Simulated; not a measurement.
# CsPbCl3: response to strain

Take CsPbCl₃ in the cubic perovskite structure (space group Pm-3m, No. 221; a = 5.736 Å) as the base. Axes: x, y, z lie along the cube axes.

Strains are applied to the cell and any free atomic positions relax; under biaxial strain the out-of-plane vector relaxes too.

The values are results of Kohn–Sham DFT with the PBE functional, run with PAW and 420 eV plane waves, spin-orbit coupling left out, not measurements.

Notes on the quantities. in-plane stress: mean in-plane stress (compression positive).

```csv
change,in-plane stress,shortest interatomic distance,hole mass,out-of-plane strain,band gap
base,–,2.868 Å,0.22 mₑ (at R),–,2.21 eV
"biaxial strain +0.60 %, plane normal [001], relaxed out of plane",___,___,___,___,___
"biaxial strain +1.20 %, plane normal [001], relaxed out of plane",-0.6 GPa,2.857 Å,"0.21 mₑ out of plane, 0.24 mₑ in plane (at R)",-0.39 %,2.24 eV
"biaxial strain +1.80 %, plane normal [001], relaxed out of plane",-0.9 GPa,2.851 Å,"0.21 mₑ out of plane, 0.25 mₑ in plane (at R)",-0.57 %,2.26 eV
"biaxial strain +2.40 %, plane normal [001], relaxed out of plane",-1.1 GPa,2.846 Å,"0.21 mₑ out of plane, 0.26 mₑ in plane (at R)",-0.75 %,2.27 eV
"biaxial strain +3.00 %, plane normal [001], relaxed out of plane",-1.4 GPa,2.841 Å,"0.21 mₑ out of plane, 0.27 mₑ in plane (at R)",-0.93 %,2.28 eV
```

Task: Fill in the withheld entries from the trend.

Result: 
- biaxial strain +0.60 %, plane normal [001], relaxed out of plane, in-plane stress: -0.3 GPa
- biaxial strain +0.60 %, plane normal [001], relaxed out of plane, shortest interatomic distance: 2.862 Å
- biaxial strain +0.60 %, plane normal [001], relaxed out of plane, hole mass: 0.22 mₑ out of plane, 0.23 mₑ in plane (at R)
- biaxial strain +0.60 %, plane normal [001], relaxed out of plane, out-of-plane strain: -0.20 %
- biaxial strain +0.60 %, plane normal [001], relaxed out of plane, band gap: 2.23 eV

Spin-orbit coupling, missing from the scalar runs, can matter with Pb. Effective masses come from finite differences of ±0.01 Å⁻¹. Stability against distortions was not tested. Many cubic perovskites are stable only at high temperature; tilts and polar distortions were not tested. This is not the structure that CsPbCl3 has at room temperature and ambient pressure.
